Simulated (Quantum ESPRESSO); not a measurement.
A self-consistent single point of TiAl (P1, 2 atoms in the cell) with Quantum ESPRESSO

Level of theory: LDA (PZ), GBRV 1.5 ultrasoft (LDA) pseudopotentials (plane waves; Quantum ESPRESSO).

Input as run:

```fortran
&control
    calculation = 'scf',
    prefix = 'scf',
    outdir = './tmp/',
    pseudo_dir = './',
    verbosity = 'high',
    tprnfor = .true.,
    tstress = .true.,
/
&system
    ibrav = 0,
    nat = 2,
    ntyp = 2,
    ecutwfc = 50,
    ecutrho = 400,
    occupations = 'smearing',
    smearing = 'cold',
    degauss = 0.0073499,
/
&electrons
    conv_thr = 1e-10,
    mixing_beta = 0.7,
/
ATOMIC_SPECIES
Ti    47.8670  ti_lda_v1.4.uspp.F.UPF
Al    26.9815  al_lda_v1.uspp.F.UPF
ATOMIC_POSITIONS angstrom
Ti    1.452859810    1.444492208    2.069685787
Al   -0.047484811   -0.039117208   -0.036475787
K_POINTS automatic
12 12 8  0 0 0
CELL_PARAMETERS angstrom
   2.810750000     0.000000000     0.000000000
   0.000000000     2.810750000     0.000000000
   0.000000000     0.000000000     4.066420000
```

Output (repeated stretches shortened):

```
     G-vector sticks info
     --------------------
     sticks:   dense  smooth     PW     G-vecs:    dense   smooth      PW
     Sum         885     437    145                29261    10343    1875

     bravais-lattice index     =            0
     lattice parameter (alat)  =       5.3115  a.u.
     unit-cell volume          =     216.7970 (a.u.)^3
     number of atoms/cell      =            2
     number of atomic types    =            2
     number of electrons       =        15.00
     number of Kohn-Sham states=           12
     kinetic-energy cutoff     =      50.0000  Ry
     charge density cutoff     =     400.0000  Ry
     scf convergence threshold =      1.0E-10
     mixing beta               =       0.7000
     number of iterations used =            8  plain     mixing
     Exchange-correlation= SLA  PZ   NOGX NOGC
                           (   1   1   0   0   0   0   0)

     crystal axes: (cart. coord. in units of alat)
               a(1) = (   1.000000   0.000000   0.000000 )
               a(2) = (   0.000000   1.000000   0.000000 )
               a(3) = (   0.000000   0.000000   1.446738 )

     reciprocal axes: (cart. coord. in units 2 pi/alat)
               b(1) = (  1.000000  0.000000  0.000000 )
               b(2) = (  0.000000  1.000000  0.000000 )
               b(3) = (  0.000000  0.000000  0.691210 )

     ./ti_lda_v1.4.uspp.F.UPF
     Pseudo is Ultrasoft + core correction, Zval = 12.0
     Using radial grid of  851 points,  6 beta functions with:
     Q(r) pseudized with  6 coefficients,  rinner =    1.000   1.000   1.000
                                                       1.000   1.000

     ./al_lda_v1.uspp.F.UPF
     Pseudo is Ultrasoft + core correction, Zval =  3.0
     Using radial grid of  893 points,  3 beta functions with:
     Q(r) pseudized with  8 coefficients,  rinner =    0.900   0.900   0.900
                                                       0.900   0.900

     atomic species   valence    mass     pseudopotential
     Ti               12.00    47.86700     Ti( 1.00)
     Al                3.00    26.98150     Al( 1.00)

     No symmetry found

   Cartesian axes

     site n.     atom                  positions (alat units)
         1        Ti     tau(   1) = (   0.5168940   0.5139170   0.7363465  )
         2        Al     tau(   2) = (  -0.0168940  -0.0139170  -0.0129772  )

   Crystallographic axes

     site n.     atom                  positions (cryst. coord.)
         1        Ti     tau(   1) = (  0.5168940  0.5139170  0.5089700  )
         2        Al     tau(   2) = ( -0.0168940 -0.0139170 -0.0089700  )

     number of k points=   580  Marzari-Vanderbilt smearing, width (Ry)=  0.0073
                       cart. coord. in units 2pi/alat
        k(    1) = (   0.0000000   0.0000000   0.0000000), wk =   0.0017361
        k(    2) = (   0.0000000   0.0000000   0.0864012), wk =   0.0034722
        k(    3) = (   0.0000000   0.0000000   0.1728025), wk =   0.0034722
   [... 577 lines left out ...]

     Dense  grid:    29261 G-vectors     FFT dimensions: (  36,  36,  50)

     Smooth grid:    10343 G-vectors     FFT dimensions: (  24,  24,  36)

     Initial potential from superposition of free atoms

     starting charge      13.9978, renormalised to      15.0000

     negative rho (up, down):  6.720E-04 0.000E+00

     Self-consistent Calculation

     iteration #  1     ecut=    50.00 Ry     beta= 0.70
     Davidson diagonalization with overlap

---- Real-time Memory Report at c_bands before calling an iterative solver
           196 MiB given to the printing process from OS
           163 MiB allocation reported by mallinfo(arena+hblkhd)
------------------
     ethr =  1.00E-02,  avg # of iterations =  3.5

     negative rho (up, down):  1.125E-03 0.000E+00

     total energy              =    -125.69844801 Ry
     estimated scf accuracy    <       0.48358646 Ry

     iteration #  2     ecut=    50.00 Ry     beta= 0.70
     Davidson diagonalization with overlap

---- Real-time Memory Report at c_bands before calling an iterative solver
           299 MiB given to the printing process from OS
           192 MiB allocation reported by mallinfo(arena+hblkhd)
------------------
     ethr =  3.22E-03,  avg # of iterations =  3.5

     negative rho (up, down):  7.567E-05 0.000E+00

     total energy              =    -125.53526458 Ry
     estimated scf accuracy    <       2.08472399 Ry

     iteration #  3     ecut=    50.00 Ry     beta= 0.70
     Davidson diagonalization with overlap

---- Real-time Memory Report at c_bands before calling an iterative solver
           300 MiB given to the printing process from OS
           192 MiB allocation reported by mallinfo(arena+hblkhd)
------------------
     ethr =  3.22E-03,  avg # of iterations =  2.8

     negative rho (up, down):  3.237E-05 0.000E+00

     total energy              =    -125.93734376 Ry
     estimated scf accuracy    <       0.03982420 Ry

   [... 4 blocks of this kind left out ...]

     iteration #  8     ecut=    50.00 Ry     beta= 0.70
     Davidson diagonalization with overlap

---- Real-time Memory Report at c_bands before calling an iterative solver
           302 MiB given to the printing process from OS
           194 MiB allocation reported by mallinfo(arena+hblkhd)
------------------
     ethr =  1.79E-08,  avg # of iterations =  3.1

     negative rho (up, down):  3.613E-05 0.000E+00

     total energy              =    -125.94143802 Ry
     estimated scf accuracy    <       0.00000001 Ry

     iteration #  9     ecut=    50.00 Ry     beta= 0.70
     Davidson diagonalization with overlap

---- Real-time Memory Report at c_bands before calling an iterative solver
           302 MiB given to the printing process from OS
           194 MiB allocation reported by mallinfo(arena+hblkhd)
------------------
     ethr =  7.
[... 94295 characters left out ...]
21.8367 -21.4383   5.1077   7.7780   9.2209  10.5571
    12.3550  12.9156  14.8113  16.0449

     occupation numbers
     1.0000   1.0000   1.0000   1.0000   1.0000   1.0000   1.0000   1.0200
     0.0000   0.0000   0.0000   0.0000

          k = 0.4167 0.0833 0.0000 (  1291 PWs)   bands (ev):

   -45.1310 -21.9214 -21.8368 -21.4385   5.1068   7.7788   9.2249  10.5564
    12.3552  12.9161  14.8099  16.0363

     occupation numbers
     1.0000   1.0000   1.0000   1.0000   1.0000   1.0000   1.0000   1.0196
     0.0000   0.0000   0.0000   0.0000

          k = 0.4167-0.0833 0.0000 (  1291 PWs)   bands (ev):

   -45.1310 -21.9214 -21.8368 -21.4385   5.1068   7.7785   9.2255  10.5561
    12.3555  12.9140  14.8119  16.0376

     occupation numbers
     1.0000   1.0000   1.0000   1.0000   1.0000   1.0000   1.0000   1.0194
     0.0000   0.0000   0.0000   0.0000

   [... 285 blocks of this kind left out ...]

     the Fermi energy is    10.7861 ev

!    total energy              =    -125.94143804 Ry
     estimated scf accuracy    <          1.6E-11 Ry
     smearing contrib. (-TS)   =       0.00012524 Ry
     internal energy E=F+TS    =    -125.94156328 Ry

     The total energy is F=E-TS. E is the sum of the following terms:
     one-electron contribution =     -57.44195634 Ry
     hartree contribution      =      33.59496865 Ry
     xc contribution           =     -22.16479637 Ry
     ewald contribution        =     -79.92977922 Ry

     convergence has been achieved in  11 iterations

     negative rho (up, down):  3.615E-05 0.000E+00

     Forces acting on atoms (cartesian axes, Ry/au):

     atom    1 type  1   force =    -0.01566439   -0.01297061   -0.01568493
     atom    2 type  2   force =     0.01566439    0.01297061    0.01568493

     Total force =     0.036322     Total SCF correction =     0.000005

     negative rho (up, down):  3.615E-05 0.000E+00
          total   stress  (Ry/bohr**3)                   (kbar)     P=      -51.28
  -0.00035896   0.00001457   0.00003805          -52.80        2.14        5.60
   0.00001457  -0.00035557   0.00003153            2.14      -52.31        4.64
   0.00003805   0.00003153  -0.00033115            5.60        4.64      -48.71

   JOB DONE.
```

The run converged in 11 iterations.

The starting cell comes from a database of computed structures (which also holds hypothetical and non-ambient phases and stackings), without a prior relaxation at this level. Its atoms were displaced at random from the sites of space group no. 123. Spin polarisation is off. With a pressure of about -5 GPa the cell is away from its equilibrium volume at this level.

Cost on one core of a shared machine: roughly 70 s.
